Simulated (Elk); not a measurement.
A self-consistent single point of Li2S (Fm-3m, 3 atoms in the cell) with Elk.

Method: PBE, all-electron FP-LAPW, Elk's shipped species files, APW+lo basis with extra local orbitals (Elk).

The change in words: lattice scaled by 0.98. Reference geometry:
```
Li2S
1.0
    0.00000     2.83517     2.83517
    2.83517     0.00000     2.83517
    2.83517     2.83517     0.00000
Li S
2 1
Cartesian
  4.25276   4.25276   4.25276
  1.41759   1.41759   1.41759
  0.00000   0.00000   0.00000
```

Reference input (self-consistent single point, DFT, PBE, all-electron FP-LAPW, Elk's shipped species files, APW+lo basis with extra local orbitals): xctype = 20; rgkmax = 8; stype = 3; swidth = 0.000734986 Ha; ngridk = 7 7 7; gmaxvr = 14 1/bohr; nxlo = 2; lorbcnd = true; lmaxi = 2. This run's input differs from it in these lines:

```diff
@@ -28,3 +28,3 @@
 scale
-  7.576924673
+  7.425387248
```

The program printed (abridged):

```
│ Self-consistent loop started │
│ Loop number : 1 │
 total energy                :     -417.965284860
│ Loop number : 2 │
 total energy                :     -418.073098289
RMS change in Kohn-Sham potential (target) :    22.13587828     (  0.1000000000E-05)
Absolute change in total energy (target)   :   0.1078134287     (  0.1000000000E-03)
│ Loop number : 3 │
 total energy                :     -411.744864001
RMS change in Kohn-Sham potential (target) :    13.50607490     (  0.1000000000E-05)
Absolute change in total energy (target)   :    6.301280931     (  0.1000000000E-03)
│ Loop number : 4 │
   [... lines left out ...]
Absolute change in total energy (target)   :   0.4015336462E-03 (  0.1000000000E-03)
│ Loop number : 15 │
 total energy                :     -414.447530603
RMS change in Kohn-Sham potential (target) :   0.3261194198E-05 (  0.1000000000E-05)
Absolute change in total energy (target)   :   0.1284010457E-03 (  0.1000000000E-03)
│ Loop number : 16 │
 total energy                :     -414.447544387
RMS change in Kohn-Sham potential (target) :   0.7979483057E-06 (  0.1000000000E-05)
Absolute change in total energy (target)   :   0.4588437548E-04 (  0.1000000000E-03)
Convergence targets achieved

│ Loop number : 17 │

Energies :
 Fermi                       :     0.812397534843E-01
 total energy                :     -414.447551716

Density of states at Fermi energy :   0.1360519188E-06
 (states/Hartree/unit cell)

Estimated indirect band gap :   0.1263062911
 from k-point      1 to k-point     15
Estimated direct band gap   :   0.1683416523
 at k-point      1

Charges :
 core                        :    10.00000000
 valence                     :    12.00000000
 interstitial                :    2.999844854
 muffin-tins (core leakage)
  species :    1 (Li)
   atom    1                 :    2.194718257     (   0.000000000    )
   atom    2                 :    2.194718257     (   0.000000000    )
  species :    2 (S)
   atom    1                 :    14.61071863     (  0.7025767455E-04)
 total in muffin-tins        :    19.00015515
 total calculated charge     :    21.99711562
 total charge                :    22.00000000
 error                       :   0.2884382563E-02

│ Self-consistent loop stopped │
```

The run converged in 17 iterations. The count includes the last loop, which Elk runs after its targets are met. Against the reference run the free energy goes up by 16.3 meV/atom and the gap on the mesh goes from 3.483 to 3.437 eV.

The starting cell comes from a database of computed structures (which also holds hypothetical and non-ambient phases and stackings), without a prior relaxation at this level. For this run, on top of that: lattice scaled by 0.98. Values depend on the basis (sphere radii, cutoffs, local orbitals), which need not be converged.
